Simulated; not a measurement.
**(BaTiO3)n/(CaTiO3)m (001) superlattices, cubic perovskite type**

Atoms and period relaxed at a fixed in-plane lattice; gaps on the mesh and listed points. Materials are held in the type named, stable or not. Symmetry (P4/mmm) keeps the perovskite layers untilted and non-polar, so ferroelectric distortions are left out; layers strained to the in-plane lattice are tetragonal.

Method: PBE (plane waves to 420 eV, PAW). Scalar-relativistic, without spin–orbit coupling; the runs are not spin-polarised; PBE gaps are too small against experiment.

```csv
n/m,in-plane lattice,period (Å),PBE gap (eV)
(1) 1/1,BaTiO3,7.81,1.75
(2) 3/6,BaTiO3,[?],1.66
(3) 4/4,BaTiO3,31.30,1.67
(4) 4/4,CaTiO3,32.04,1.76
(5) 4/4,SrTiO3,31.73,1.76
```

### Question
Some entries are withheld; supply them.

### Answer

- (2) 3/6, period (Å): 34.90
